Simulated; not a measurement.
**C: Li interstitial (started 1.45 Å from the nearest host atom), start on a threefold axis**

The parent structure is a 16-atom supercell of C in the diamond structure (space group Fd-3m, No. 227; a = 3.560 Å) at its relaxed geometry.

One thing is altered: one Li atom is added in an open site, starting 1.45 Å from the nearest host atom, atoms relaxed at fixed cell.

Level of theory: Kohn–Sham DFT with the r2SCAN functional, run with PAW and 500 eV plane waves, spin-orbit coupling left out. Settings: 6×6×6 k-points, 0.01 eV Fermi–Dirac smearing.

The final site of the added atom comes out as 10 C at 1.61–1.82 Å.

Final structure:

```
CELL_PARAMETERS angstrom
      0.00000     3.56028     3.56028
      3.56028     0.00000     3.56028
      3.56028     3.56028     0.00000
ATOMIC_POSITIONS crystal
  C  0.25315 0.25315 0.25315
  C  0.25323 0.25323 0.73060
  C  0.25323 0.73060 0.25323
  C  0.24837 0.74729 0.74729
  C  0.73060 0.25323 0.25323
  C  0.74729 0.24837 0.74729
  C  0.74729 0.74729 0.24837
  C  0.74730 0.74730 0.74730
  C  0.37253 0.37253 0.37253
  C  0.37844 0.37844 0.86663
  C  0.37844 0.86663 0.37844
  C  0.37850 0.86664 0.86664
  C  0.86663 0.37844 0.37844
  C  0.86664 0.37850 0.86664
  C  0.86664 0.86664 0.37850
  C  0.87258 0.87258 0.87258
  Li 0.12248 0.12248 0.12248
```

Cost of the whole job for the changed cell (relaxation, final SCF and bands): around 6 core-minutes (rough).

The magnetic state is the one reached from the starting moments; the real material's order can differ, and small cells can't hold many antiferromagnetic ones. In so small a cell the defect repeats every few ångströms: this is an ordered compound, not a dilute defect. The Li atom started off-centre on a threefold axis (cell symmetry R3m) and moved to the tetrahedral site (F-43m). No start off that axis was tried, so it may sit on a saddle. Starting moments died away, wholly or in part, for Li interstitial (started 1.45 Å from the nearest host atom); another magnetic solution may exist. The defect cell is spin-polarised and ends with 0.0 μB.
